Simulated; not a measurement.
Several settings converged on Cd₂SeS (P3m1, 4 atoms in the cell)

```xyz
4
Lattice="4.3105 0.0000 0.0000 -2.1553 3.7330 0.0000 0.0000 0.0000 7.0289" Properties=species:S:1:pos:R:3 pbc="T T T"
Cd     0.0000     0.0000     3.4958
Cd     0.0000     2.4887     0.0678
Se     0.0000     2.4887     4.3983
S      0.0000     0.0000     0.8602
```

Base method: PBEsol, default PAW files made with PBE (plane waves).

Base settings: basis.ecutwfc = 420 eV; kpoints.mp_grid.grid = 7 7 4; hamiltonian.xc = pbesol; hamiltonian.pseudopotentials = {kind: paw} (the program's default PAW files); scf.occupations.method = fermi_dirac; scf.occupations.width = 0.05 eV.

The count of work is k-points × plane waves × bands × iterations; it is no time. Core times come from one kind of shared machine, to one figure; runs under 30 s give none.

**The cutoff for other potential files**

Level: DFT, PBEsol, plane waves, harder PAW files (source: dft) made with PBE.

In this ladder: hamiltonian.pseudopotentials = {kind: paw, source: dft}.

The second cell is the first with its lattice scaled by 0.98.

The mesh stays at the base's, so the ladder's end is converged at best in this setting alone.

The first pressure column holds the program's estimate of the finite-basis (Pulay) stress, which hides part of the cutoff error; the other is without it.

Only quantities that move along the ladder and can be compared are tabulated.

```tsv
basis.ecutwfc	free energy less the last step's (meV/atom)	energy of the compressed cell less the first (meV/atom)	pressure (GPa)	pressure without the Pulay estimate (GPa)	largest difference of a force vector from the last step's (eV/Å)	count of work / last
260 eV	9090.46	-66.48	-3.71	-250.64	0.039	0.11
320 eV	1611.14	-23.90	-3.36	-62.56	0.017	0.15
405 eV	90.08	-20.01	-3.27	-8.54	0.003	0.21
495 eV	1.99	-19.82	-3.25	-3.40	0.000	0.28
580 eV	0.57	-19.81	-3.25	-3.25	0.000	0.36
695 eV	0.41	-19.81	-3.25	-3.26	0.000	0.47
870 eV	0.12	-19.81	-3.25	-3.25	0.000	0.65
1160 eV	0.00	-19.81	-3.25	-3.25	0.000	1.0
```

Coarsest basis.ecutwfc that holds the free energy within 1 meV/atom of the last step, with all finer ones: 580 eV, at 0.36 of the last step's count of work; the step before is off by 2.0 meV/atom.

Coarsest basis.ecutwfc that holds the pressure within 0.05 GPa of the last step, with all finer ones: 405 eV, at 0.21 of the last step's count of work; the step before is off by 0.11 GPa.

Coarsest basis.ecutwfc that holds the forces within 0.005 eV/Å of the last step, with all finer ones: 405 eV, at 0.21 of the last step's count of work; the step before is off by 0.017 eV/Å.

The energy difference between the two cells stays within 1 meV/atom of the last step's from 405 eV on, the total only from 580 eV on: much of the error is common to both cells and cancels.

At the lowest cutoff the pressure without the Pulay estimate lies 247 GPa under the last step's, the usual sign of Pulay stress in an incomplete plane-wave basis.

**The density cutoff**

The mesh stays at the base's, so the ladder's end is converged at best in this setting alone.

Only quantities that move along the ladder and can be compared are tabulated.

```csv
basis.ecutrho_ratio,free energy less the last step's (meV/atom)
2,-0.83
3,-0.01
4,0.00
5,0.00
6,0.00
8,0.00
10,0.00
12,0.00
16,0.00
```

Coarsest basis.ecutrho_ratio that holds the free energy within 0.5 meV/atom of the last step, with all finer ones: 3; the step before is off by 0.83 meV/atom.

**The relaxed cell against the cutoff**

On Cd2SeS (P3m1, 4 atoms in the cell): atoms on their sites.

In this ladder: relax = cell and atoms.

The mesh stays at the base's, so the ladder's end is converged at best in this setting alone.

Only quantities that move along the ladder and can be compared are tabulated.

| basis.ecutwfc | relaxed volume (Å³/atom) | relaxation steps | core time / last (rough) |
|---|---|---|---|
| 210 eV | 26.968 | 79 | 3 |
| 250 eV | 26.287 | 38 | 1 |
| 295 eV | 26.425 | 14 | 0.7 |
| 355 eV | 26.373 | 7 | 0.4 |
| 420 eV | 26.373 | 5 | 0.4 |
| 505 eV | 26.374 | 5 | 0.5 |
| 630 eV | 26.373 | 5 | 0.7 |
| 840 eV | 26.373 | 5 | 1 |

Coarsest basis.ecutwfc that holds the relaxed volume within 0.026 Å³/atom of the last step, with all finer ones: 355 eV, at about 0.4 of the last step's time; the step before is off by 0.052 Å³/atom.

At the lowest cutoff the cell relaxes to a volume 2.3 % larger than at the highest. The program relaxes on a stress corrected for the finite basis.

On the base run: the starting cell comes from a database of computed structures (which also holds hypothetical and non-ambient phases and stackings), without a prior relaxation at this level. Its lattice was rescaled by up to half a per cent. One atom was moved a little off its site on purpose.

Keys are those of the program.
